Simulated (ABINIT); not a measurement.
## What a tighter setting buys: ecut, Ag₂O (Pn-3m, 6 atoms in the cell)

```
Ag2O
1.0
    4.75399     0.00000     0.00000
    0.00000     4.75399     0.00000
    0.00000     0.00000     4.75399
Ag O
4 2
Direct
  0.25000   0.25000   0.75000
  0.25000   0.75000   0.25000
  0.75000   0.75000   0.75000
  0.75000   0.25000   0.25000
  0.00000   0.00000   0.00000
  0.50000   0.50000   0.50000
```

Level of theory: PBE, PAW (JTH v2.0 PBE PAW) (plane waves; ABINIT).

Base settings: pseudos = [Ag.GGA_PBE-JTH.xml, O.GGA_PBE-JTH.xml]; ecut = 48 Ry; pawecutdg = 96 Ry; pawxcdev = 0; ixc = 11; occopt = 6; tsmear = 0.05 eV; ngkpt = 5 5 5; nshiftk = 1; shiftk = 0 0 0.

Misses are taken against the tightest run, 94 Ry (pawecutdg: 96 Ry → 188 Ry), which need not be fully converged itself. The energy is the free energy per atom.

The count of work is k-points × plane waves × bands × iterations; it is no time, and leaves out set-up, grids and terms that scale otherwise. Core times come from one kind of shared machine and are given to one figure; runs under 30 s give none.

The starting cell comes from a database of computed structures (which also holds hypothetical and non-ambient phases and stackings), without a prior relaxation at this level. The run gives no clean gap (levels at the Fermi energy touch, overlap or are partly filled at this smearing), which alone does not show that the compound is a metal.

The runs (ecut): 18.8 Ry (pawecutdg: 96 Ry → 37.6 Ry) | 24 Ry (pawecutdg: 96 Ry → 48 Ry) | 28 Ry (pawecutdg: 96 Ry → 56 Ry) | 32 Ry (pawecutdg: 96 Ry → 64 Ry) | 38 Ry (pawecutdg: 96 Ry → 76 Ry) | 42 Ry (pawecutdg: 96 Ry → 84 Ry) | 48 Ry | 54 Ry (pawecutdg: 96 Ry → 108 Ry) | 62 Ry (pawecutdg: 96 Ry → 124 Ry) | 70 Ry (pawecutdg: 96 Ry → 140 Ry) | 82 Ry (pawecutdg: 96 Ry → 164 Ry) | 94 Ry (pawecutdg: 96 Ry → 188 Ry).

### Question
Which is the coarsest setting among those run that, with all tighter ones, holds the energy within 2 meV/atom of the reference, and what does it save?

### Answer
70 Ry (pawecutdg: 96 Ry → 140 Ry), off by 1.6 meV/atom; its saving against the reference is no more than about a factor of 2 in the count of work.

### Question
Which is the coarsest setting among those run that, with all tighter ones, holds the energy within 1 meV/atom of the reference, and what does it save?

### Answer
82 Ry (pawecutdg: 96 Ry → 164 Ry), off by 0.33 meV/atom; its saving against the reference is no more than about a factor of 2 in the count of work.

### Question
What does the step from 28 Ry (pawecutdg: 96 Ry → 56 Ry) to 70 Ry (pawecutdg: 96 Ry → 140 Ry) buy?

### Answer
It takes the miss in the energy from 150 to 1.6 meV/atom, for 3.9 times the count of work and roughly 3 times the time.

| ecut | energy less reference (meV/atom) | pressure less reference (GPa) | count of work / reference | core time / reference (rough) |
|---|---|---|---|---|
| 18.8 Ry (pawecutdg: 96 Ry → 37.6 Ry) | 2044.53 | -69.80 | 0.090 | 0.2 |
| 24 Ry (pawecutdg: 96 Ry → 48 Ry) | 457.00 | -17.37 | 0.12 | 0.3 |
| 28 Ry (pawecutdg: 96 Ry → 56 Ry) | 152.17 | -6.93 | 0.16 | 0.2 |
| 32 Ry (pawecutdg: 96 Ry → 64 Ry) | 51.00 | -2.50 | 0.20 | 0.3 |
| 38 Ry (pawecutdg: 96 Ry → 76 Ry) | 18.86 | -0.16 | 0.28 | 0.3 |
| 42 Ry (pawecutdg: 96 Ry → 84 Ry) | 16.73 | -0.02 | 0.30 | 0.3 |
| 48 Ry | 13.14 | -0.16 | 0.37 | 0.4 |
| 54 Ry (pawecutdg: 96 Ry → 108 Ry) | 9.04 | -0.15 | 0.46 | 0.5 |
| 62 Ry (pawecutdg: 96 Ry → 124 Ry) | 4.79 | -0.14 | 0.53 | 0.5 |
| 70 Ry (pawecutdg: 96 Ry → 140 Ry) | 1.62 | -0.08 | 0.64 | 0.5 |
| 82 Ry (pawecutdg: 96 Ry → 164 Ry) | 0.33 | 0.04 | 0.81 | 0.8 |
| 94 Ry (pawecutdg: 96 Ry → 188 Ry) | 0.00 | 0.00 | 1.0 | 1 |
